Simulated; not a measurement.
KF (Pm-3m, No. 221, 2 atoms in the cell; start mp-8454; a measured phase of this formula has another space group)

The numbers are results of dielectric-dependent PBEsol hybrid (plane waves, PAW), not measurements.

Settings: plane-wave cutoff 460 eV, 8×8×8 k mesh, Fermi–Dirac smearing 0.01 eV, scalar-relativistic PAW data made under PBE.

Cell (relaxed with PBEsol):

```xyz
2
Lattice="3.1760 0.0000 0.0000 0.0000 3.1760 0.0000 0.0000 0.0000 3.1760" Properties=species:S:1:pos:R:3 pbc="T T T"
K      0.0000     0.0000     0.0000
F      1.5880     1.5880     1.5880
```

```yaml
band_gap: 11.95 eV (on the SCF k mesh)
smallest_direct_gap_on_the_k_points_sampled: 11.97 eV
```

Note: cell and atoms aren't relaxed at this level (pressure -1.4 GPa).

Static lattice: no zero-point or thermal effects.

A start named mp-… is a Materials Project structure, which need not be a measured phase.

The program is a code for electronic structure.
